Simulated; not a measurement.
FeO with two functionals, isotropic strain +4.34 %

Start from FeO in the rock salt structure (space group Fm-3m, No. 225; a = 4.3105 Å; ferromagnetic; relaxed with 0.1 eV smearing).

(Cell as relaxed with PBE.)

Levels (PAW): PBE (420 eV, no spin-orbit coupling); r2SCAN (500 eV, no SOC).

Each level relaxes its own structure.

```csv
base,PBE,r2SCAN
volume per atom,10.01 Å³,9.70 Å³
lattice parameter a,431.1 pm,426.6 pm
band gap,zero,zero
largest site moment,3.45 μB,3.51 μB
```

Perturbation: every lattice vector is stretched by 4.34 %, atoms relaxed at fixed cell.

```csv
quantity,PBE,r2SCAN
pressure,-17.4 GPa,-19.9 GPa
largest site moment,3.50 μB,3.57 μB
energy relative to the base (free energy F),+83 meV/atom,+92 meV/atom
```

PBE's pressure lies 2.45 GPa above r2SCAN's; PBE's largest site moment lies 0.07 μB below r2SCAN's; PBE's energy relative to the base lies 8.8 meV/atom below r2SCAN's. Neither level is exact; r2SCAN is the comparison here, not a measurement.

Stability against distortions was not tested. No Hubbard U is applied and the magnetic state is the run's own (FeO ferromagnetic); other magnetic orders, which need larger cells, were not tried and can change the gap. In its common phase, real FeO is an antiferromagnetic insulator at low temperature.
